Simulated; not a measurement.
## Wurtzite MgSe (model structure)

All values below come from PBEsol (plane waves, PAW).

Run with plane-wave cutoff 500 eV, 12×12×6 k mesh (along the axes of the cell as run), gaussian smearing 0.02 eV, scalar-relativistic PAW data made under PBE.

Cell (relaxed at this level):

Space group P6₃mc (No. 186); a = 4.2175 Å, b = 4.2175 Å, c = 6.7896 Å, α = 90.00°, β = 90.00°, γ = 120.00°

```json
[
 {"atom": "Mg", "site": "2b", "symmetry": "3m.", "x": "0.6667", "y": "0.3333", "z": "0.4989"},
 {"atom": "Se", "site": "2b", "symmetry": "3m.", "x": "0.3333", "y": "0.6667", "z": "0.3781"}
]
```

For wurtzite MgSe (model structure), the band gap is 2.53 eV (on the SCF k mesh).

Note: the relaxation could raise the start's symmetry but not lower it, so the cell can be a saddle point.

Spin–orbit coupling is not included.

The computed numbers hold no vibrational or temperature effects.

The result took roughly 27 core-seconds.

A model structure was made by putting elements into a prototype or built by hand; it is no filed structure, need not be a known phase, and can be a saddle point held by its symmetry.
